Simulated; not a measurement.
Cell and atoms of amorphous Si20Zr4O48: The frame is taken from the quench, at a set temperature of 300 K (mean kinetic temperature of the stretch 338 K), run with the CHGNet potential and a short-range wall. O atoms were pushed apart under 1.9 Å during the dynamics, to hinder bonds among them. The volume is set by the preparation, not predicted. It is a model cell: composition and starting density were chosen by hand, and all elements were melted together. The stretch lasted under a few ps.

```xyz
72
Lattice="10.0719 0.0000 0.0000 0.0000 10.0719 0.0000 0.0000 0.0000 10.0719" Properties=species:S:1:pos:R:3 pbc="T T T"
Si     4.2929     8.0579     2.8734
Si     2.3531     2.7972     2.8794
Si     6.8435     6.6042     3.2332
Si     1.6517     4.1281     5.7534
Si     3.0386     3.1263     8.5644
Si     0.4145     6.9200     6.5492
Si     1.8307     9.8752     3.6158
Si     6.8765     1.4950     3.4701
Si     5.5864     1.1034     6.4260
Si     7.6510     6.4335     7.8954
Si     9.0097     2.7119     6.6214
Si     9.6645     7.9546     2.0823
Si     3.1325     0.1365     7.6961
Si     0.3384     9.9983     6.2446
Si     8.0752     3.8436     9.4655
Si     2.1498     7.2662     1.0328
Si     0.6009     3.1049     0.4017
Si     7.3895     9.5500     8.3663
Si     7.0767     4.1869     4.6342
Si     2.9217     7.1971     8.2895
Zr     0.3911     9.8272     9.7605
Zr     5.6927     3.5859     1.7930
Zr     4.9509     4.5494     6.8856
Zr     6.9406     9.7540     1.5174
O      5.1667     9.0468     1.9008
O      9.0968     6.3294     7.0618
O      3.5897     8.7239     8.2708
O      8.1526     7.5358     2.7254
O      0.3201     3.5533     6.3354
O      1.1573     3.3317     1.9568
O      9.0774     9.0030     0.9378
O      3.3764     6.9332     2.0846
O      9.2367     1.0955     6.3592
O      3.7519     6.2138     7.3099
O      6.5672     5.7010     6.9410
O      6.3031     5.5395     2.0797
O      1.3199     5.8422     5.7153
O      1.9067     8.8252     0.5610
O      9.3103     3.9181     0.4132
O      0.3344     1.5163     0.4381
O      7.9128     5.4756     9.1852
O      4.3972     3.9424     8.9516
O      0.0908     8.4158     5.9272
O      1.2833     0.4908     5.0117
O      3.2730     9.0706     3.6759
O      8.1142     0.5128     3.0496
O      8.5800     2.9719     8.1680
O      1.4288     0.1577     7.5245
O      0.5541     8.8946     2.9854
O      2.7875     3.6254     6.8896
O      6.8880     0.2917     9.7483
O      5.4337     2.5640     7.0484
O      3.7348     3.3334     2.1548
O      2.2361     3.5231     4.3922
O      2.5785     6.4974     9.7245
O      5.4616     4.3267     4.8754
O      1.6153     3.4815     9.2243
O      5.4742     7.2212     3.8526
O      0.6427     6.7639     1.5906
O      7.0831     7.8784     8.3127
O      7.6851     5.6740     4.2986
O      6.0906     1.0939     4.8797
O      1.2876     7.3448     7.8358
O      6.7790     3.3202     0.1203
O      7.2262     3.1066     3.2916
O      5.9069     1.4678     2.0971
O      9.0310     9.5563     8.3519
O      4.0685     0.2966     6.3810
O      3.2710     1.4878     8.6585
O      7.8784     3.2788     5.6718
O      6.6451     0.1910     7.1429
O      2.2308     1.1767     2.8930
```

Level of theory: PBE, scalar-relativistic without spin-orbit coupling (plane waves to 420 eV, PAW). Sampling: the zone centre alone; Fermi-Dirac width 0.02 eV; no spin polarisation.

Task: What static pressure (without the ions' kinetic part) does the frame have on this sampling and cutoff?

Result: -0.96 GPa

Task: Give the forces on the atoms.

Result: 
```
atom     Fx     Fy     Fz
----  -----  -----  -----
Si1    0.59  -0.18   0.86
Si2    0.83   1.04   0.11
Si3    0.76  -2.35  -0.86
Si4    0.90   1.96   0.69
Si5    1.55   0.59  -0.96
Si6    0.33   0.24   0.63
Si7   -0.95  -0.62   0.33
Si8   -0.20  -0.91   1.73
Si9   -2.42   0.75  -0.99
Si10   0.75  -1.37  -0.79
Si11   1.69  -0.39   0.92
Si12  -0.12  -0.03   0.73
Si13  -0.04   0.19   0.13
Si14   0.58   0.72  -0.15
Si15   0.06   2.04  -0.97
Si16  -0.20  -0.62  -0.93
Si17   1.56   0.32   1.83
Si18   0.35  -1.14   0.84
Si19  -1.27   1.00  -0.02
Si20  -0.90  -0.90  -1.49
Zr21   0.31   0.02  -1.14
Zr22  -0.42   1.28  -1.79
Zr23  -0.55   0.93   1.05
Zr24   0.94   0.00  -0.62
O25    0.04  -1.58   0.09
O26   -1.26   0.10   0.21
O27   -0.77   0.43   0.46
O28   -0.30   0.73  -0.58
O29   -2.39  -1.54   0.36
O30   -0.55   0.80  -1.16
O31   -0.34  -0.68  -0.06
O32   -0.14   0.89   0.25
O33    0.32   0.20  -0.31
O34    0.05   0.30   0.29
O35   -0.12  -0.38   0.36
O36    0.04  -0.39   0.22
O37    0.28  -1.73  -0.77
O38   -0.29   0.24   0.13
O39    0.51  -0.01   0.40
O40   -0.18  -1.10  -0.95
O41   -0.35  -0.25  -0.11
O42   -1.57  -0.20  -0.45
O43   -0.44   0.57  -0.74
O44   -0.19  -1.32  -0.09
O45   -0.56  -0.80   0.31
O46   -1.66   0.29  -0.03
O47   -0.22  -0.22  -0.06
O48    0.28  -0.48   0.66
O49    1.66   1.43   1.54
O50    0.31   0.17   0.27
O51    0.41  -1.34  -0.99
O52    0.37  -0.43  -0.44
O53    0.45  -0.34   0.43
O54   -0.14  -0.32  -1.23
O55    0.71   0.06   1.17
O56    0.77  -0.50  -0.26
O57   -1.04   0.01   1.34
O58   -1.19   2.10  -0.89
O59   -0.44   0.31  -0.08
O60   -0.08   2.01   0.53
O61    0.08  -0.87   0.37
O62    0.84   0.61  -2.52
O63    1.62   0.51   0.71
O64   -1.18  -0.62   1.06
O65   -0.07   1.37   0.59
O66    0.54  -0.38   0.90
O67    0.03   0.31   0.05
O68    0.91   0.99   0.15
O69   -0.22  -0.94  -0.07
O70   -0.10   0.18  -0.20
O71    1.15  -1.28   0.92
O72    0.32   0.54  -0.93
```
(forces in eV/Å)
